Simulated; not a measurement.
Results of r²SCAN+rVV10 (plane waves, PAW) for rock-salt YAs.

Excerpt of the program's output:

```
WARN output.stress: scf.convergence.dr2_threshold = 1e-7 eV (the SCF's general default) is looser than the 2e-10 eV advised for a printed stress (1e-10 eV for …
Relaxation: its limit of steps is 80 (relax.max_steps)
Crystal: 2 atoms, lattice volume = 47.911 Å³
Basis set: ecut = 560 eV, 1459 PW (Γ), exchange–correlation on 96×96×96 points (27 copies of the dense FFT grid, shifted against one another)
Bands: 17, of which v1, the nominal top of the filled ones, is band 13 counted from 1 (12 counted from 0)
Symmetry: 48 space group operations
Space group: Fm-3m (ITA 225), of the structure as read, at distance tolerance 3.6e-5 Å
k-points: 145 of 4096
Initial density: superposition of atomic densities (chi_scale 0.1, normalization cell, long waves kept (reshape's long-wave potential 0.00 eV rms))
Functional: x = r2scan, c = r2scan + rvv10(b = 11.95, C = 0.0093); τ floored in thin density (d = 2e-4 eV/Å³)
SCF iter   1: F=—  HF=-8725.134322 eV  |F-HF|=—  |Δ(HF+E_count)|=         —  Δρ=3.48e-2  dr2=3.87e-1  dr2_τ=1.56e-2
SCF iter   2: F=—  HF=-8725.260177 eV  |F-HF|=—  |Δ(HF+E_count)|=   1.26e-1  Δρ=2.20e-2  dr2=1.54e-1  dr2_τ=2.64e-3
  ...
SCF 1 converged in 8 iterations: F = -8725.302990 eV  dr2 = 1.46e-8
relax step   1: F+E_penalty+E_count = -8725.30299045 eV  Δ(F+E_penalty+E_count) = +0.000e0 eV  max|allowed force component| = 2.301e-30 eV/Å  Δτ_max = 0.0000 Å  (8 SCF iters, accepted)
Crystal: 2 atoms, lattice volume = 47.911 Å³
Initial density: handed on by an earlier stage of this run
SCF iter   1: F=—  HF=-8725.302990 eV  |F-HF|=—  |Δ(HF+E_count)|=         —  Δρ=4.05e-6  dr2=1.46e-8  dr2_τ=1.86e-10
SCF iter   2: F=-8725.302990 eV  HF=-8725.302990 eV  |F-HF|=2.98e-10  |Δ(HF+E_count)|=   6.26e-9  Δρ=2.28e-6  dr2=3.18e-9  dr2_τ=1.84e-10
SCF 2 converged in 2 iterations: F = -8725.302990 eV  dr2 = 3.18e-9
SCF converged after 2 iterations
Free energy (F): -8725.302990 eV
Internal energy: -8725.301634 eV  (E = F + TS)
E sigma→0 (E₀):  -8725.302312 eV
Fermi energy:    10.652460 eV
--- Forces (eV/Å), atoms counted from 1 ---
  atom   1  Y      0.00000000     0.00000000     0.00000000
  atom   2  As     0.00000000     0.00000000     0.00000000
--- Stress (GPa, compression-positive) ---
        1.729921      -0.000000      -0.000000
       -0.000000       1.729921      -0.000000
       -0.000000       0.000000       1.729921
  P = ⅓ Tr σ = 1.7299 GPa (17.299 kbar)
```

Write an input file that could have produced this run (the log leaves some choices open).

Several could match; the one computed here: 
Input:
```yaml
crystal:
  lattice:
    - [0.0, 2.882711208, 2.882711208]
    - [2.882711208, 0.0, 2.882711208]
    - [2.882711208, 2.882711208, 0.0]
  atoms:
    - { symbol: Y, position: [0.0, 0.0, 0.0] }
    - { symbol: As, position: [0.5, 0.5, 0.5] }
basis:
  ecutwfc: 560
  ecutrho_ratio: 4
  xc_grid: 3
kpoints:
  mp_grid: { grid: [16, 16, 16] }
hamiltonian:
  xc: r2scan
  dispersion: rvv10
  pseudopotentials: { paw: { folder: ./paw }, kind: paw }
scf:
  occupations: { method: fermi_dirac, width: 0.05 }
output:
  forces: true
  stress: true
  eigenvalues: true
relax:
  f_tol: 0.004
  escape_saddle: false
  max_steps: 80
```

The cell is one volume of an energy–volume scan, off the minimum.

The PAW data were made under PBE.

Cost on a shared machine: roughly 23 core-seconds.
